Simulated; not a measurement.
# Short convergence ladders for Sc3SnB (P4mm, 5 atoms in the cell)

```yaml
crystal:
  lattice:
    - [4.64001, 0.00000, 0.00000]
    - [0.00000, 4.64001, 0.00000]
    - [0.00000, 0.00000, 4.64001]
  atoms:
    - { symbol: Sc, position: [0.50000, 0.00000, 0.50000] }
    - { symbol: Sc, position: [0.01078, 0.50000, 0.50000] }
    - { symbol: Sc, position: [0.50000, 0.50000, 0.00000] }
    - { symbol: Sn, position: [0.00000, 0.00000, 0.00000] }
    - { symbol: B, position: [0.50000, 0.50000, 0.50000] }
```

Base method: PBEsol, default PAW files made with PBE (plane waves).

Base settings: basis.ecutwfc = 420 eV; kpoints.mp_grid.grid = 7 7 7; hamiltonian.xc = pbesol; hamiltonian.pseudopotentials = {kind: paw} (the program's default PAW files); scf.occupations.method = fermi_dirac; scf.occupations.width = 0.1 eV.

The count of work is k-points × plane waves × bands × iterations; it is no time. Core times come from one kind of shared machine, to one figure; runs under 30 s give none.

**The k-point mesh at a smearing width of 0.02 eV**

In this ladder: scf.occupations.width = 0.02 eV.

Only quantities that move along the ladder and can be compared are tabulated.

```csv
kpoints.mp_grid.grid,free energy less the last step's (meV/atom),pressure (GPa),largest difference of a force vector from the last step's (eV/Å),count of work / last,core time / last (rough)
3 3 3,9.42,-1.68,0.033,0.015,–
4 4 4,6.53,-1.90,0.008,0.044,–
5 5 5,-0.86,-2.05,0.017,0.044,–
7 7 7,-0.51,-2.02,0.005,0.099,–
8 8 8,-0.01,-2.01,0.001,0.19,–
10 10 10,-0.10,-2.01,0.003,0.31,0.3
12 12 12,-0.07,-2.01,0.001,0.48,0.5
14 14 14,-0.05,-2.02,0.001,0.71,0.7
17 17 17,0.00,-2.01,0.000,1.0,1
```

Coarsest kpoints.mp_grid.grid that holds the free energy within 2 meV/atom of the last step, with all finer ones: 5 5 5, at 0.044 of the last step's count of work; the step before is off by 6.5 meV/atom.

Coarsest kpoints.mp_grid.grid that holds the forces within 0.01 eV/Å of the last step, with all finer ones: 7 7 7, at 0.099 of the last step's count of work; the step before is off by 0.017 eV/Å.

Coarsest kpoints.mp_grid.grid that holds the pressure within 0.2 GPa of the last step, with all finer ones: 4 4 4, at 0.044 of the last step's count of work; the step before is off by 0.33 GPa.

**The width of Fermi-Dirac smearing**

In this ladder: kpoints.mp_grid.grid = 12 12 12.

Narrow widths need finer meshes than wide ones, so the last steps can hold mesh noise.

Only quantities that move along the ladder and can be compared are tabulated; pressure and forces are left out.

```tsv
scf.occupations.width	free energy less the last step's (meV/atom)	energy extrapolated to zero width less the last step's (meV/atom)
1 eV	-1106.13	71.46
0.5 eV	-221.99	48.83
0.3 eV	-58.97	15.71
0.2 eV	-18.58	4.63
0.1 eV	0.00	0.00
```

Widest scf.occupations.width that holds the energy extrapolated to zero width within 2 meV/atom: not settled: the last two steps still differ by 4.6 meV/atom, over half the tolerance, so the ladder does not show it.

Widest scf.occupations.width that holds the free energy within 5 meV/atom: not settled: the last two steps still differ by 19 meV/atom, over half the tolerance, so the ladder does not show it.

The extrapolation to zero width removes most of the smearing's effect on the energy.

**The width of cold smearing**

In this ladder: kpoints.mp_grid.grid = 12 12 12; scf.occupations.method = cold.

Narrow widths need finer meshes than wide ones, so the last steps can hold mesh noise.

Only quantities that move along the ladder and can be compared are tabulated; pressure and forces are left out.

| scf.occupations.width | free energy less the last step's (meV/atom) |
|---|---|
| 0.3 eV | 1.72 |
| 0.2 eV | 0.37 |
| 0.1 eV | 0.14 |
| 0.05 eV | 0.00 |

Widest scf.occupations.width that holds the free energy within 1 meV/atom of the last step, with all finer ones: 0.2 eV; the step before is off by 1.7 meV/atom.

On the base run: the starting cell comes from a database of computed structures (which also holds hypothetical and non-ambient phases and stackings), without a prior relaxation at this level. Its lattice was rescaled by up to half a per cent. One atom was moved a little off its site on purpose. The program's pressure includes its estimate of the finite-basis (Pulay) stress.

Left out of this page: 3 runs of the series outside the window shown, repeating another row's setting, or not comparable; 2 runs of the series unsound by tests on forces, stress, charge or solver warnings.

Keys are those of the program.
